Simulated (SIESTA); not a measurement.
A self-consistent single point of MoP₂O₇ (P2_1, 20 atoms in the cell) with SIESTA.

Method of the run: GGA PBEsol, numerical atomic orbitals DZP, PseudoDojo PBEsol standard norm-conserving potentials (rewritten from UPF to PSML) run with SIESTA 5.4.2.

The input file:

```
# files in the folder: Mo.psml P.psml O.psml (PseudoDojo PBEsol standard)
SystemName  MoP2O7
SystemLabel siesta

NumberOfAtoms                20
NumberOfSpecies              3
%block ChemicalSpeciesLabel
  1 42 Mo
  2 15 P
  3 8 O
%endblock ChemicalSpeciesLabel
LatticeConstant              1.0 Ang
%block LatticeVectors
     4.805651000    0.000000000    0.000000000
     0.000000000    8.121454000    0.000000000
    -1.967283000    0.000000000    6.570877000
%endblock LatticeVectors
AtomicCoordinatesFormat      Ang
%block AtomicCoordinatesAndAtomicSpecies
     3.220622943    0.423290182    1.784190232  1
    -0.382254943    4.484017182    4.786686768  1
     1.977733757    2.952310958    3.264608820  2
     0.860634243    7.013037958    3.306268180  2
     0.919176159    2.341821261    0.723913519  2
     1.919191841    6.402548261    5.846963481  2
     1.873556038    1.191823374    0.586910734  3
     0.964811962    5.252550375    5.983966266  3
     4.401574894    1.874918870    1.201813403  3
    -1.563206894    5.935645870    5.369063597  3
    -1.164197531    3.168179205    6.097642438  3
     4.002565531    7.228906205    0.473234562  3
    -0.206992502    8.008484575    3.043038847  3
     3.045360502    3.947757575    3.527838153  3
     0.378618052    5.621264386    3.320264148  3
     2.459749948    1.560537386    3.250612852  3
     0.827600601    3.086639807    4.205361280  3
     2.010767399    7.147366807    2.365515720  3
     1.481241052    3.297553968    1.829857827  3
     1.357126948    7.358280968    4.741019173  3
%endblock AtomicCoordinatesAndAtomicSpecies

XC.functional                GGA
XC.authors                   PBEsol
PAO.BasisSize                DZP
PAO.EnergyShift              0.01 Ry
MeshCutoff                   300 Ry
%block kgrid.MonkhorstPack
    4   0   0  0.0
    0   2   0  0.0
    0   0   3  0.0
%endblock kgrid.MonkhorstPack
OccupationFunction           FD
ElectronicTemperature        10.0 meV
Spin                         polarized
%block DM.InitSpin
  1 +2.00
  2 +2.00
  3 +0.00
  4 +0.00
  5 +0.00
  6 +0.00
  7 +0.00
  8 +0.00
  9 +0.00
  10 +0.00
  11 +0.00
  12 +0.00
  13 +0.00
  14 +0.00
  15 +0.00
  16 +0.00
  17 +0.00
  18 +0.00
  19 +0.00
  20 +0.00
%endblock DM.InitSpin

MaxSCFIterations             150
SCF.Mixer.Method             Pulay
SCF.Mixer.Weight             0.1
SCF.Mixer.History            8
SCF.DM.Tolerance             1.0E-04
Diag.ParallelOverK           true
WriteForces                  true
Charge.Mulliken              end
```

Output, abridged:

```
        iscf     Eharris(eV)        E_KS(eV)     FreeEng(eV)     dDmax    Ef(eV) dHmax(eV)
   scf:    1   -10714.438561   -10822.777174   -10822.780246  0.811001 -0.956303 18.676364
     spin moment: {S} , |S| = {        0.0        0.0    4.00000 }     4.00000
   scf:    2   -10849.643295   -10836.872897   -10836.875450  0.104310 -1.919907 14.009280
     spin moment: {S} , |S| = {        0.0        0.0    4.00000 }     4.00000
   scf:    3   -10854.172519   -10854.101844   -10854.103409  0.241301 -4.450876  2.370022
     spin moment: {S} , |S| = {        0.0        0.0    4.00000 }     4.00000
   [... lines left out ...]
     spin moment: {S} , |S| = {        0.0        0.0    4.00000 }     4.00000
   scf:   12   -10855.060677   -10855.060669   -10855.062193  0.000071 -4.482963  0.004968
     spin moment: {S} , |S| = {        0.0        0.0    4.00000 }     4.00000
   scf:   13   -10855.060717   -10855.060693   -10855.062203  0.000148 -4.483299  0.001779
     spin moment: {S} , |S| = {        0.0        0.0    4.00000 }     4.00000
   scf:   14   -10855.060710   -10855.060702   -10855.062205  0.000058 -4.483441  0.000981
     spin moment: {S} , |S| = {        0.0        0.0    4.00000 }     4.00000
SCF Convergence by DM+H criterion
max |DM_out - DM_in|         :     0.0000577598
max |H_out - H_in|      (eV) :     0.0009809210
SCF cycle converged after 14 iterations

Using DM_out to compute the final energy and forces

siesta: E_KS(eV) =           -10855.0607

siesta: E_KS - E_eggbox =    -10855.0607

siesta: Atomic forces (eV/Ang):
     1    0.094372    0.071920   -0.148887
     2   -0.094369    0.071927    0.148893
     3   -0.292603    0.396170   -0.238409
   [... 17 lines left out ...]
   Tot    0.000000   -0.020711   -0.000000
   Max    2.872308
   Res    1.186135    sqrt( Sum f_i^2 / 3N )
   Max    2.872308    constrained

Stress tensor Voigt[x,y,z,yz,xz,xy] (kbar):     -188.67     -189.38     -161.56       -0.00        2.39       -0.00
(Free)E + p*V (eV/cell)   -10826.2716
Target enthalpy (eV/cell)   -10855.0622

   [... lines left out ...]
siesta: FreeEng =    -10855.062205
siesta: Cell volume =        256.453927 Ang**3
siesta:         179.86736041        165.17071929  kBar
   [... lines left out ...]

mulliken: Qtot =       64.000

Mulliken Atomic Populations:
Atom #   charge [q] valence [e]      Sz [e]  Species
     1     0.785048   13.214952    1.791325  Mo
     2     0.785034   13.214966    1.791336  Mo
     3     0.025537    4.974463    0.030027  P
     4     0.025538    4.974462    0.030026  P
     5    -0.023087    5.023087    0.035214  P
   [... 15 lines left out ...]
 Total    -0.000000                4.000000
```

The run converged in 14 iterations. For comparison: a first run was changed to give this one (lattice scaled by 0.985), and from it to this one the free energy rises by 46.6 meV/atom, the pressure goes from 7.51 to 17.99 GPa, the largest force goes from 2.026 to 3.062 eV/Å and the size of the net moment stays at 0.20 μB/atom.

The starting cell comes from a database of computed structures (which also holds hypothetical and non-ambient phases and stackings), without a prior relaxation at this level. Its lattice was rescaled by a random factor within 2.5 % of one. For this run, on top of that: lattice scaled by 0.985. The magnetic order is the one reached from the typed start; others were not searched systematically. Values carry the incompleteness of an atom-centred basis. Forces in this geometry exceed 1 eV/Å.

Cost on one core of a shared machine: roughly 60 s.
